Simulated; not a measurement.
Consider Be in the hcp (Mg type) structure (space group P6_3/mmc, No. 194; a = 2.263 Å, c = 3.566 Å; relaxed with 0.1 eV smearing). Axes: x lies along a and z along c of the hexagonal cell.

Method: plane-wave PAW DFT at the PBE level (unnamed code 420 eV), no spin-orbit coupling.

For the base:

```
Quantity   Result
--------  -------
Pressure  0.0 GPa
```

Modification: the cell is stretched by 1.00 % along x with no lateral relaxation, atoms relaxed at fixed cell.

Task: Estimate the effect on the energy relative to the base.

Result: The energy rises by 0.8 meV/atom.

Task: How does this affect the pressure?

Result: The pressure (mean of the normal stresses, compression positive) goes from zero to -1.1 GPa.

The cells carry an imposed strain or load. Stability against distortions was not tested.
